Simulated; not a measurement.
Starting structure for H2O on the 1x1 (10-10) surface of wurtzite AlN (cut with top plane Al + N), one in a 2x1 cell, started at the site 'top N'.

Host crystal: wurtzite AlN, with a band gap (PBE, scalar-relativistic without spin-orbit coupling).

```xyz
35
Lattice="6.2605 0.0000 0.0000 0.0000 5.0182 0.0000 0.0000 0.0000 28.5000" Properties=species:S:1:pos:R:3 pbc="T T T"
Al     1.5651     5.1306     9.9986
Al     4.6954     5.1306     9.9986
N      1.5651     1.8725     9.7801
N      4.6954     1.8725     9.7801
Al     0.0000     2.4583    10.5517
Al     3.1303     2.4583    10.5517
N      0.0000     4.3731    10.6282
N      3.1303     4.3731    10.6282
Al     0.0000     5.0106    12.4874
Al     3.1303     5.0106    12.4874
N      0.0000     1.8946    12.4474
N      3.1303     1.8946    12.4474
Al     1.5651     2.4809    13.3250
Al     4.6954     2.4809    13.3250
N      1.5651     4.3993    13.3470
N      4.6954     4.3993    13.3470
Al     1.5651     4.9900    15.1750
Al     4.6954     4.9900    15.1750
N      1.5651     1.8903    15.1530
N      4.6954     1.8903    15.1530
Al     0.0000     2.5016    16.0126
Al     3.1303     2.5016    16.0126
N      0.0000     4.4037    16.0526
N      3.1303     4.4037    16.0526
Al     0.0000     4.9673    17.9483
Al     3.1303     4.9673    17.9483
N      0.0000     1.8640    17.8718
N      3.1303     1.8640    17.8718
Al     1.5651     2.6215    18.5014
Al     4.6954     2.6215    18.5014
N      1.5651     4.3816    18.7199
N      4.6954     4.3816    18.7199
O      1.5651     4.3816    20.4199
H      2.1651     5.1516    20.5699
H      2.1651     3.6116    20.5699
```

The numbers are results of PBE (plane waves to 420 eV, PAW), not measurements.

Slab: 35 atoms, 8.9 Å thick at the start under the adsorbate (thin: gaps and levels are the slab's own); k 3x4x1, smearing 0.01 eV, dipole-corrected; 16 atoms held, the rest relaxed; no symmetry held; no spin, no spin-orbit, no U, no dispersion correction. Held atoms (counted from 1): 1, 2, 3, 4, 5, 6, 7, 8, 9, 10, 11, 12, 13, 14, 15, 16.

Task: Which atoms move most when this structure relaxes, how far, and what energy is gained?

Result: the energy falls by 6.96 eV; the adsorbate came apart. At the end it is bonded to Al + N. In PBE it is, or lies within 0.03 eV of, the lowest of the starts that converged. Moves over a fifth of the largest (Å, atoms counted from 1):

```
atom     Δx     Δy     Δz
----  -----  -----  -----
H35   -0.42   3.75   0.64
O33   -0.09   2.48   0.02
H34   -0.61  -0.37  -0.89
```

Path of the relaxation:

| step | E − E_final (eV) |
|---|---|
| 1 | 6.957 |
| 6 | 3.253 |
| 12 | 2.633 |
| 17 | 2.447 |
| 23 | 1.893 |
| 28 | 1.024 |
| 34 | 0.011 |
| 40 | 0.000 |
